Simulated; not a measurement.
Start from KF in the rock salt structure (space group Fm-3m, No. 225; a = 5.421 Å). Axes: x, y, z lie along the cube axes.

Calculations: PBE, PAW, 420 eV (spin-orbit coupling left out).

Perturbation: uniaxial strain ε_zz = −3.00 %, all other strain components held at zero, atoms relaxed at fixed cell.

Problem. Predict the stress tensor and what it implies for the stiffness.

Solution. Stress of the strained cell less that of the base (GPa, compression positive):
```
   0.45    0.00    0.00
   0.00    0.45    0.00
   0.00    0.00    2.18
```

Then −Δσ_ii/ε with ε = -0.0300 gives secant stiffness values (nonlinear terms included at this strain): C33 ≈ 73 GPa, C13 ≈ 15 GPa and C23 ≈ 15 GPa.

Stability against distortions was not tested.
